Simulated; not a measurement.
Base system: CsBr in the CsCl type structure (space group Pm-3m, No. 221; a = 4.389 Å). Axes: x, y, z lie along the cube axes.

Calculations: Kohn–Sham DFT with the PBE functional, run with PAW and 420 eV plane waves, scalar-relativistic without spin-orbit coupling.

Before the change:

| Property | Result |
|---|---|
| Pressure | 0.01 GPa |

One thing is altered: biaxial strain +3.08 %, plane normal [001], relaxed out of plane (Cartesian); in-plane vectors clamped, the third vector and the atoms free.

Task: What happens to the pressure?

Result: The pressure (mean of the normal stresses, compression positive) drops by 0.56 GPa (0.01 GPa → -0.55 GPa).

Task: What does the calculation give for the out-of-plane strain after the change?

Result: The out-of-plane strain is -0.90 %.

No phonon test of stability was made.
